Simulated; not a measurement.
The parent structure is Ru in the hcp (Mg type) structure (space group P6_3/mmc, No. 194; a = 2.722 Å, c = 4.294 Å; relaxed with 0.1 eV smearing). Axes: x lies along a and z along c of the hexagonal cell.

The values are results of PBE (PAW, no SOC), not measurements.

For the base:

| Quantity | Result |
|---|---|
| Pressure | 0.0 GPa |
| Shortest interatomic distance | 2.661 Å |

Now apply this change: the cell is compressed by 2.50 % along x with no lateral relaxation, atoms relaxed at fixed cell.

Q: Predict the new pressure.

A: The pressure (mean of the normal stresses, compression positive) goes from zero to 8.4 GPa.

Q: What does the calculation give for the energy relative to the base after the change?

A: The energy grows by 16 meV/atom.

Q: Predict the new shortest interatomic distance.

A: The shortest interatomic distance decreases by 0.014 Å, from 2.661 Å to 2.647 Å.

The cells carry an imposed strain or load. Whether these cells are dynamically stable was not tested. The final runs are not spin-polarised.
